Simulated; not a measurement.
# Al3Sc (Pm-3m): the defect V_Sc

Computed with PBE, PAW (plane waves to 420 eV). Details: 32-site cell; 5×5×5 Γ-centred k-points; start: the Sc site; not converged in cell size; the relaxation kept the symmetry of the starting site.

Neighbours after relaxation, in Å: of the emptied site: Al 2.83, Al 2.83, Al 2.83, Al 2.83, Al 2.83, Al 2.83, Al 2.83, Al 2.83 (the shell may go on).

Formation energies E_f are those of the neutral cell. Chemical conditions: Al-rich (Δμ(Sc) = -1.81 eV; only phases computed here count, gases as isolated molecules at 0 K); Sc-rich (Δμ(Sc) = -0.72 eV, bounded by ScAl2 (Fd-3m); only phases computed here count, gases as isolated molecules at 0 K). Reference phases: Sc: hcp Sc.

| charge | moment (μB) | point group | largest move off a lattice site (Å) | E_f, Al-rich (eV) | E_f, Sc-rich (eV) |
|---|---|---|---|---|---|
| 0 | not spin-polarised | Oh | 0.07 | 0.56 | 1.65 |

Point groups are those of the whole cell at tolerances of 0.03 and 0.1 Å ("near" where only the looser one holds); none is given for unsettled states.

All states together cost roughly 5 core-minutes.
